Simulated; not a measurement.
## One system, several functionals: AlN (wurtzite), prismatic {11-20} plane, cut in the gap of 1.57 Å between AlAlNN and AlAlNN layers, slip along <0001>

Plane waves (420 eV; r2SCAN 500 eV), PAW. Every level runs on PBE's geometry and lattice, references too; where a level's own lattice differs, its energies carry a bias. One fault in a tilted cell, atoms relaxed along the normal alone, height held, which raises the peaks: these are energies of a constrained slip, not of a fault free to open. The relaxation kept the symmetry of its start, so a lower minimum of less symmetry isn't excluded. Γ-centred 5×5×2 mesh, Fermi-Dirac smearing of 0.05 eV. Spin-orbit coupling is left out.

```tsv
level	highest fault energy of the shifts 1/6, 1/3, 1/2 and 2/3 (J/m²)	pressure of the bulk reference at PBE's lattice (GPa)	cost of a single point against PBEsol's (rough)
LDA	…	-8.1	1.0
PBEsol	7.56	…	1
PBE	7.66	0.0	like PBEsol
r2SCAN	…	-4.6	2
```

### Question
Complete the blanks.

### Answer

- LDA, highest fault energy of the shifts 1/6, 1/3, 1/2 and 2/3 (J/m²): 7.35
- PBEsol, pressure of the bulk reference at PBE's lattice (GPa): -3.4
- r2SCAN, highest fault energy of the shifts 1/6, 1/3, 1/2 and 2/3 (J/m²): 8.05
